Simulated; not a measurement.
Surface energy of the (10-10) surface of hcp Re in its 1x1 cell, outermost plane spacing 0.80 Å in the ideal cut, worked from total energies, which count from the potentials' own zero.

All values below come from PBE (plane waves to 420 eV, PAW).

Slab: 10 atoms, 10.4 Å thick at the start (thin: gaps and levels are the slab's own); k 13x9x1, smearing 0.1 eV, dipole-corrected; all atoms relaxed; held to the start's symmetry, so lower structures may exist; no spin, no spin-orbit, no U.

| quantity | value |
|---|---|
| slab, Re10 | -108676.2623 eV |
| bulk cell, Re2, on the slab's in-plane mesh | -21736.1530 eV |
| area of one face | 12.438 Å² |

Question: What surface energy follows, as the mean over the slab's two faces?

Answer: the slab holds N = 5 bulk cells, so E(slab) − N·E(bulk) = 4.503 eV. Divided by 2A = 24.88 Å² this is 181.0 meV/Å², and with 1 eV/Å² = 16.02 J/m², γ = 2.90 J/m².
